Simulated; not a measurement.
Sn₂Pt (Fm-3m); conventional cell a = 6.4568 Å, b = 6.4568 Å, c = 6.4568 Å, α = 90.00°, β = 90.00°, γ = 90.00°.

The cell is a database entry relaxed within its symmetry; it need not be the phase found at ambient conditions. The run noted for some of its cells that some bands missed the eigensolver's tolerance. Spin-orbit coupling is not included.

Question: What linear thermal expansion coefficient does quasi-harmonic lattice dynamics on PBEsol density-functional theory (plane waves, PAW) give at 900 K, and what isobaric heat capacity per mole of formula units and Grüneisen parameter?

Answer: α = 18.5 × 10⁻⁶ K⁻¹; C_P = 86.3 J/(mol K); γ = 2.39. The crystal is held in this phase throughout; melting and phase transitions are not modelled.

The program is an electronic-structure code.
